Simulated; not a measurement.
# Pd: tensor shear ε_xy = +1.43 %

Base system: Pd in the fcc (Cu type) structure (space group Fm-3m, No. 225; a = 3.945 Å; relaxed with 0.1 eV smearing). Axes: x, y, z lie along the cube axes.

Perturbation: a pure shear with ε_xy = ε_yx = 0.0143, atoms relaxed at fixed cell.

The values are results of Kohn–Sham DFT with the PBE functional, run with PAW and 420 eV plane waves, no spin-orbit coupling, not measurements. k-mesh 29×29×29 (Γ-centred); smearing 0.1 eV (Fermi–Dirac).

The volume per atom stays 15.35 Å³ and the space group goes from Fm-3m (No. 225) to Immm (No. 71). The shortest interatomic distance decreases by 0.040 Å, from 2.790 Å to 2.750 Å and the energy goes up by 2.9 meV/atom. The pressure (mean of the normal stresses, compression positive) stays essentially unchanged (0.0 GPa against 0.1 GPa) and the band gap stays zero. The stress (xx, yy, zz, yz, xz, xy; compression positive) is (0.2, 0.2, -0.1, 0.0, 0.0, -2.1) GPa.

The cells carry an imposed strain or load. Stability against distortions was not tested. All final runs are without spin polarisation.
